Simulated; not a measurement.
Cell and atoms of amorphous silicon carbide (Si$_{24}$C$_{40}$):

```xyz
64
Lattice="8.8369 0.0000 0.0000 0.0000 8.8369 0.0000 0.0000 0.0000 8.8369" Properties=species:S:1:pos:R:3 pbc="T T T"
Si     5.1321     6.7579     8.3834
Si     4.7024     4.8711     6.3493
Si     0.9614     0.6599     6.7430
Si     0.6392     5.1165     1.5366
Si     1.7929     0.1339     1.9999
Si     8.2211     3.1582     2.8925
Si     7.6642     4.3173     5.5952
Si     0.6314     0.6861     3.9751
Si     3.3720     6.4442     1.7427
Si     1.5361     3.1391     5.6933
Si     5.8101     1.6240     1.4122
Si     1.4093     7.0917     3.2955
Si     7.4207     7.7306     5.4503
Si     6.4289     4.1488     0.2143
Si     7.6170     1.3859     7.1738
Si     6.4778     1.5949     4.5828
Si     2.7218     2.4987     2.7327
Si     7.2897     7.1669     1.5547
Si     5.2244     4.2960     3.3724
Si     3.0261     3.5275     0.7781
Si     5.6100     7.5669     3.1522
Si     2.5396     8.5132     8.7794
Si     0.1509     2.1602     0.7238
Si     1.7829     4.9232     3.9677
C      3.4387     3.7949     3.9134
C      6.0138     5.8319     0.9322
C      8.6946     5.4502     6.6583
C      8.7490     6.8066     6.3228
C      3.5192     0.6941     2.6459
C      5.2688     0.2718     5.8837
C      6.3872     8.0435     7.9823
C      1.7150     2.5844     8.5181
C      7.4193     1.1485     0.2877
C      3.8377     0.4548     4.0532
C      6.3492     2.6676     3.0428
C      2.4243     1.3510     7.9679
C      6.2537     6.5647     4.5955
C      4.7414     2.5473     7.8959
C      0.9005     7.6370     6.8910
C      1.7908     1.3529     5.2229
C      3.0926     4.1921     5.3221
C      1.1241     3.4567     7.4405
C      6.7945     2.7764     6.1954
C      6.0790     5.1823     4.9058
C      5.0492     5.7238     2.1620
C      1.6994     7.1367     7.9121
C      6.4368     8.7608     6.7336
C      0.2337     3.8763     4.4264
C      2.3731     5.2665     0.6342
C      7.8769     0.4135     4.5727
C      0.8629     4.8669     7.5050
C      5.7636     3.3714     7.1492
C      8.1968     3.8159     1.0793
C      3.7864     1.6344     7.4171
C      3.1486     0.8382     5.1873
C      4.6732     0.0473     1.7797
C      4.0566     0.8649     6.2603
C      0.8656     1.8355     2.4889
C      4.0717     7.9125     0.6841
C      0.0654     6.6848     2.1475
C      7.1496     8.4819     0.2189
C      4.8419     3.0017     0.4668
C      1.6737     5.7686     8.2802
C      5.1749     0.1126     4.4259
```

The numbers are results of PBE, scalar-relativistic without spin-orbit coupling (plane waves to 420 eV, PAW), not measurements.

It comes from a melt-quench run on a machine-learned potential (CHGNet), relaxed afterwards by DFT. It is the lowest in DFT energy of 2 quenches. It is a model cell: composition and starting density were chosen by hand, and all elements were melted together. No dispersion term was used. A short ab initio anneal came between quench and relaxation. Its density started from a set value of 2.78 and ended at 2.78 g/cm³. Cooling (nominally 430 K/ps over its main leg) ran many orders faster than in experiment, which tends to leave more defects and strain. A cell of this size samples the disorder only roughly. The volume was held where the preparation left it, at a PBE pressure of 3.8 GPa. Stress components on the final sampling reach 10.1 GPa. On a 2×2×2 Γ-centred mesh force components of up to 0.24 eV/Å stay, since the relaxation ran on one k-point at (1/4, 1/4, 1/4).

Cut-offs for bonds: Si-Si 2.66 Å, Si-C 2.28 Å, C-C 1.76 Å.

**Question.** Give the coordination numbers, mean bond lengths and angles.

**Answer.** 
- Mean coordination of Si: 4.33 (3 with 3, 11 with 4, 9 with 5, 1 with 6)
- Mean coordination of C: 3.60 (17 with 3, 22 with 4, 1 with 5)
- Mean Si-C bond: 1.927 Å (spread 0.086 Å, 80 counted)
- Mean C-C bond: 1.462 Å (spread 0.057 Å, 32 counted)
- Mean Si-Si bond: 2.417 Å (spread 0.144 Å, 12 counted)
- Bond angle at Si: mean 103.7°, spread 24.4°
- Bond angle at C: mean 111.4°, spread 14.7°
